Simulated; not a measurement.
One hop of the Sr vacancy in tetragonal SrTiO3, charge state -2

System: Sr vacancy in tetragonal SrTiO3 (charge state -2). Computed with HSE06, atoms relaxed with HSE06 at the PBE lattice, PAW (plane waves to 420 eV).

Settings: 80 host sites, the relaxed PBE lattice, a 2×2×2 k-point mesh shifted by half a step, smearing 0.01 eV, spin-restricted, no image-charge correction. No zero-point or tunnelling terms. The charge state is imposed; whether it is stable for some Fermi level was not computed. Forms of the defect that were not tried may lie lower.

```json
[
 {"Route": "one Sr atom jumps into the vacancy from a nearby Sr site", "Start site over the lowest site run (eV)": "0.00", "Hop (Å)": "3.85", "Forward barrier (eV)": "3.23", "Backward barrier (eV)": "3.23", "Neighbours at the start": "2 O at 2.67, 2 O at 2.68, O at 2.71, O at 2.74, O at 2.81, O at 2.83, 2 O at 2.89, 2 O at 2.91; Ti at 3.35, 2 Ti at 3.36, Ti at 3.40, 2 Ti at 3.42, 2 Ti at 3.44 Å", "Neighbours at the saddle": "O at 2.29, 2 O at 2.32, O at 2.34; Ti at 2.96 Å", "Saddle order": "not checked"}
]
```

The path comes from a nudged elastic band with a climbing image. This hop lies in the plane perpendicular to the c axis; the hop along c, which differs by symmetry, is not given here.
